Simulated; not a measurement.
# Defect calculation: As on the N site (As_N) in wurtzite GaN

Calculation: PBE, PAW (plane waves to 420 eV). A 3×2×2 supercell of 96 sites was used; the energies come from a 2×2×2 shifted sampling of its zone. Site at the start: the N site. Finite-size correction: monopole term and site-potential alignment. Dielectric constants: PBE linear response of the host. Host gap at this level: 1.71 eV. Finite-size and sampling errors can reach tenths of an eV here. Levels are measured in PBE's own, too narrow, gap. Spin–orbit coupling is left out. Each state is the lowest found from its start.

Formation energies E_f are given with the Fermi level at the valence-band maximum. Chemical conditions: Ga-rich (Δμ(N) = -0.88 eV, Δμ(As) = -0.70 eV, bounded by zinc-blende GaAs; only phases computed here count, gases as isolated molecules at 0 K). Reference phases: As: rhombohedral As, N: N2 molecule in a box.

```csv
charge,moment (μB),largest move off a lattice site (Å),image correction with alignment (eV),"E_f, Ga-rich (eV)"
+1*,1.0,0.38,–,–
0,not spin-polarised,0.35,0.00,2.82
−1*,quenched,0.35,–,–
```

* At this level the carrier isn't localised at the defect: at charge +1 holes occupy the valence band; at charge −1 electrons occupy the conduction band. This cell gives such a state no level. PBE tends to spread holes too widely, so a donor level in the gap isn't ruled out.

Starting moments that weren't kept: charge −1 began with 1 μB and ended with 0.0.

Flagged in the runs: a host whose relaxation on this sampling wasn't shown to rest, a strain field that reaches the edge of the cell.
